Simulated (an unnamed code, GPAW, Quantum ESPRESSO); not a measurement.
One structure in several programs: Cu3Au (Pm-3m, 4 atoms in the cell)

Self-consistent single point.

```yaml
crystal:
  lattice:
    - [3.79387, 0.00000, 0.00000]
    - [0.00000, 3.79387, 0.00000]
    - [0.00000, 0.00000, 3.79387]
  atoms:
    - { symbol: Cu, position: [0.00000, 0.50000, 0.50000] }
    - { symbol: Cu, position: [0.50000, 0.00000, 0.50000] }
    - { symbol: Cu, position: [0.50000, 0.50000, 0.00000] }
    - { symbol: Au, position: [0.00000, 0.00000, 0.00000] }
```

Shared settings, as the unnamed code writes them: kpoints.mp_grid.grid = 6 6 6; scf.occupations.method = gaussian; scf.occupations.width = 0.05 eV. Potentials and cutoffs stand in the table.

| code | model | pressure (GPa) | cutoff |
|---|---|---|---|
| unnamed code | PBE, default PAW files | -1.64 | default |
| Quantum ESPRESSO | PBE, GBRV 1.5 ultrasoft (PBE) pseudopotentials | -2.37 | 50 Ry |
| GPAW | PBE, GPAW PAW datasets PBE (gpaw-data 1.0.1) | -0.27 | 850 eV |

On the unnamed code's run: spin-orbit coupling is off. Spin polarisation is off.

The spread over the programs that give each value: pressure within 2.10 GPa.

The unnamed code's pressure is given at a fixed set of plane waves, as the other plane-wave codes print theirs; with its correction for the finite basis it is -1.54 GPa. In the pressure, GPAW (by 1.37) lies more than 1 GPa from the median of the plane-wave programs.

On the base mesh (9 9 9) the same programs gave: the unnamed code pressure -1.53 GPa; Quantum ESPRESSO pressure -2.26 GPa; GPAW pressure -0.17 GPa.

The starting cell has typed, rounded lattice constants, without a prior relaxation at this level. Its lattice was rescaled by a random factor within 2.5 % of one.

Left out of this page: Elk (not drawn, or without a comparable value); FLEUR (with a known weakness of the program).

Keys are those of the unnamed code.
